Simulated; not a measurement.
**Pulling apart rock-salt PbSe on a (110) plane**

A periodic column of 12 atoms of rock-salt PbSe on a (110) plane, 13.2 Å high with a cross-section of 27.34 Å², is opened rigidly by δ between two planes (PbSe and PbSe) that lie 2.20 Å apart in the crystal; no atom relaxes. E is the energy per area over the closed crystal. It reaches 0.93 J/m² at δ = 3.5 Å and 0.953 J/m² at 7 Å, which is taken as W, the work of separation into unrelaxed faces. Rose's binding relation, made for metals, has E = W·[1 - (1 + t)·exp(-t)] with t = δ/λ, so each row gives a t, and t should be a line through zero in δ. At large t a small error in W moves t much: 1 % in W is about 0.05 at t = 3. Level of theory: PBE (plane waves to 420 eV, PAW). All rows share a 6×5×2 k mesh and Fermi-Dirac smearing of 0.05 eV (energies taken to zero smearing), without spin polarisation or spin-orbit coupling.

| δ (Å) | t | E (J/m²) |
|---|---|---|
| 0.30 | 0.48 | 0.081 |
| 0.45 | 0.73 | 0.159 |
| 0.60 | 0.99 | 0.247 |
| 0.80 | 1.32 | 0.364 |
| 1.00 | 1.67 | 0.474 |
| 1.70 | ? | ? |

**Question.** Fit t against δ with a straight line, and predict the withheld value at δ = 1.70.

**Answer.** With u = δ - 0.63, the rows have u = -0.33000, -0.18000, -0.03000, 0.17000, 0.37000. Means: u 0, t 1.038. About the means, the sum of products is 0.52280 and the sum of squares of u is 0.30800; the slope is their ratio. Least squares gives t = 1.038 + 1.697·u. Residuals (row less fit): 0.002, -0.003, 0.003, -0.006, 0.004; standard error 0.005 (degrees of freedom: 3). The slope gives λ = 0.59 Å, and the line's value at δ = 0 is -0.03, where the relation has zero. The relation's largest opening stress is W/(e·λ) = 0.953/(2.718 × 0.59) × 10 = 6 GPa; the steepest step between computed openings has 6 GPa. At the withheld row, u = 1.07000, so t = 1.038 + 1.697 × 1.07000 = 2.854. The calculation gives 2.85, which the fit meets to the printed digits. The row lies outside the fitted rows, so this is an extrapolation.

 Openings of 0.15, 1.3, 2.2 and 2.8 Å were run too and aren't shown. Only series are tabulated where E rises all the way to W of 0.6 J/m² or more and the shown t lie near a line through zero, so the table doesn't show how often the relation holds.

In energy, the predicted t means E = 0.953 × [1 - (1 + 2.85)·exp(-2.85)] = 0.74 J/m², against 0.74 J/m² from the run.

Each row is one calculation, so residuals can be the form's limits or numerical noise.
